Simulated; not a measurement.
Functionals compared on the (111) surface of beta Ga2O3 in its 1x1 cell (cut with top plane 3 O, bottom plane 3 O), outermost plane spacing 0.07 Å in the ideal cut, in the program (plane waves, PAW). The structure was relaxed with PBE; the other rows are single points on it, each with its references at the same level. Cutoff 420 eV (500 eV for r2SCAN). Ionisation potential less electron affinity is the bulk band gap; PBE's edges come from a band calculation, the others move with the bulk's levels on the slab's mesh.

Set-up: 50 atoms, Ga20O30, 11.8 Å thick at the start; mesh 4x4x1; 0.025 eV smearing; dipole correction on; all atoms relaxed; symmetry of the start imposed; no spin, no spin-orbit, no U. These notes are the PBE run's.

```tsv
functional	surface energy (J/m²)	ionisation potential (eV)	electron affinity (eV)	gap of the slab on its k-mesh (eV)	highest filled level below the top vacuum level (eV)	rough cost of the single point
PBE	1.21	7.75	5.74	1.16	6.73	–
LDA	1.66	8.09	6.20	1.07	7.10	roughly 11 core-minutes
PBEsol	(withheld)	(withheld)	(withheld)	(withheld)	(withheld)	roughly 12 core-minutes
RPBE	0.99	7.61	5.50	1.24	6.58	very roughly 11 core-minutes
r2SCAN	1.57	8.19	5.54	1.66	7.06	very roughly 17 core-minutes
```

Task: Some entries are withheld; supply them.

Result: 
- PBEsol, surface energy (J/m²): 1.43
- PBEsol, ionisation potential (eV): 7.79
- PBEsol, electron affinity (eV): 5.87
- PBEsol, gap of the slab on its k-mesh (eV): 1.11
- PBEsol, highest filled level below the top vacuum level (eV): 6.79

The program is an electronic-structure code.
